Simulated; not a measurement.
**SiH2Cl2 on Si(100)-2x1:H**

Model: Si(100) 2x1 dimer surface, one row of 4 dimers, 5 layers, bottom layer H-capped and fixed, every top atom capped by H; cell 7.7 x 15.3 Å; about 5 Å thick over the host's atoms, 24 atoms held; the lower dihydride is canted and the layers over it are shifted sideways by a few tenths of an Å, alike in all states. These are PBE-D3(BJ) (plane waves to 420 eV, PAW) values and carry that method's errors. k mesh 2 x 1 x 1. The slab states were run without spin polarisation. Slab thickness, cell and mesh are as stated and are not converged limits. Each barrier is the saddle point's height over the relaxed start (climbing-image NEB, finished by a saddle search where needed); no vibrational corrections are included. The saddle order is not shown. The ends were relaxed from one prepared geometry each.

1. SiH2Cl2 swaps a ligand for the surface H: the ligand goes to Si, H to Si: the path holds the step and a further gradual relaxation: its top lies 1.30 eV over the relaxed start, the energy is near +0.05 eV before the rise and +0.20 eV after the fall, and the fully relaxed end lies at +0.05 eV (the top comes from a saddle search, the energies along the path from an unfinished band). Moving SiH3Cl into the gas changes the energy by +0.29 eV.
2. The surface fragment of SiH2Cl2 exchanges a second ligand with a neighbouring Si-H group, starting from the surface left by an earlier step (SiH2Cl2 exchanges a ligand with a surface Si-H group and HCl forms), after HCl has left: barrier 2.32 eV forward and 0.60 eV back, reaction energy +1.72 eV (the top comes from a saddle search started at the highest image of an unfinished band). Moving HCl into the gas changes the energy by +0.33 eV.

Sign convention: final minus initial. Adsorption energies are against the free molecule and the surface state that the step starts from.
